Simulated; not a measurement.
Subject: the energy of the free Sb(1 0 -1 -2) layer (cell A) over Sb (R-3m). Reaction: 4 Sb (R-3m) → cell A. The sign is products less reactants. The value is per atom of the right-hand side.

Cell A: a layer of Sb (R-3m), 4 atoms, rectangular cell of 4.32 × 4.45 Å (19.2 Å²), symmetry Pmna, 2.8 Å thick under 17 Å of vacuum, in-plane vectors held at the crystal's; planes from bottom to top: Sb2 × 2; all atoms within 0.5 Å of the crystal's sites, so no reconstruction; spin state with PBE: run without spin, k-point mesh 7×7×1.
```
Sb
1.0
    4.32348     0.00000     0.00000
    0.00000     4.44840     0.00000
    0.00000     0.00000    19.32556
Sb
4
Direct
  0.00000   0.51491   0.42696
  0.50000   0.95478   0.42696
  0.50000   0.01492   0.57304
  0.00000   0.45479   0.57304
```

Reference: Sb (R-3m), 2 atoms in the cell, a perfect crystal on lattice vectors that match the other cells', k-point mesh 7×7×9 on the run's own vectors.

All numbers come from an electronic-structure code, plane waves with PAW, the program's default PAW set, cutoff 420 eV, 500 eV for r2SCAN. The structures are at rest with PBE+D3(BJ), within the held lattices; other levels are single points on them. HSE06 runs on coarser k-point meshes, mended by the PBE difference between the two meshes. Neutral cells; Fermi-Dirac smearing of at most 0.05 eV in the solids, energies taken to zero width. The lattices are those relaxed with PBE+D3(BJ), so at other levels the solids can be strained, which adds to the spread. A dispersion term (D3(BJ), or D4 for r2SCAN) was computed beside these levels and is taken off wherever the name lacks it. Static lattices, no vibrational contributions. Spin-orbit coupling is left out. The state moves with the level: A is free of partly filled levels with HSE06 but metallic or partly filled with PBE.

Problem. Estimate the value that r2SCAN+D4 returns for this input.

Solution. 209 meV/atom, for 4 Sb (R-3m) → cell A.

Problem. How does the value move with the functional?

Solution. 
```json
[
 {"Functional": "PBE", "value (meV/atom)": "122", "less r2SCAN+D4": "-87"},
 {"Functional": "r2SCAN", "value (meV/atom)": "142", "less r2SCAN+D4": "-67"},
 {"Functional": "HSE06", "value (meV/atom)": "118", "less r2SCAN+D4": "-91"}
]
```

The levels span 91 meV/atom, from HSE06 (118) to r2SCAN+D4 (209).
